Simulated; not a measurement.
Registries of Y-slab on GaS (the planes next to the gap being S below and Y above; layers strained to one cell); energies are over the lowest registry tried, which need not be among these:

A. parallel, shifted by (2/3,1/3), started at 2.9 Å; facing Y over the hollow with no GaS atom beneath
B. antiparallel, shifted by (2/3,1/3), started at 2.9 Å; facing Y over the hollow above Ga
C. parallel, shifted by (1/3,2/3), started at 2.9 Å; facing Y atop S
D. parallel, no shift, started at 2.9 Å; facing Y over the hollow above Ga

Levels used, each named beside its values: PBE+D3(BJ) (plane waves to 420 eV, PAW); PBE (plane waves to 420 eV, PAW); r2SCAN (plane waves to 500 eV, PAW). Geometries and values that name no level are of the first. No spin–orbit coupling. A dipole correction is on.

Order them by energy over the lowest registry, lowest first.

B (0.0 meV/Å²), D (0.9 meV/Å²), A (22.1 meV/Å²), C (44.3 meV/Å²)
